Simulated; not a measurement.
Au on the 1x1 (110) surface of bcc Mo, one in a 2x2 cell, energies for each (28.3 Å²). Energies are against an atom of fcc Au, without zero-point or thermal terms; each row is named by its start.

Method: PBE (plane waves to 420 eV, PAW).

Slab: 17 atoms with the Au, 6.5 Å thick at the start under the adsorbate (thin: gaps and levels are the slab's own); k 6x6x1, smearing 0.1 eV, dipole-corrected; 8 atoms held, the rest relaxed; each run with such symmetry as its start has; no spin, no spin-orbit, no U, no dispersion correction.

A negative adsorption energy means that the adsorbate is more stable on the surface than in its reference. Heights count from the host atoms within 0.3 Å of the top one.

| starting site | E_ads (eV) | height (Å) | nearest host atom (Å) | bonded to | Δ work function (eV) | lateral drift (Å) |
|---|---|---|---|---|---|---|
| top Mo | 0.21 | 2.50 | Mo 2.52 | Mo | -0.11 | 0.0 |
| hollow Mo-Mo-Mo | -0.52 | 2.14 | Mo 2.74 | 3 Mo | -0.35 | 0.1 |
| bridge Mo-Mo (span 2.7 Å) | -0.34 | 2.25 | Mo 2.66 | 2 Mo | -0.33 | 0.0 |
| bridge Mo-Mo (span 3.2 Å) | -0.49 | 2.12 | Mo 2.69 | 4 Mo | -0.33 | 0.0 |
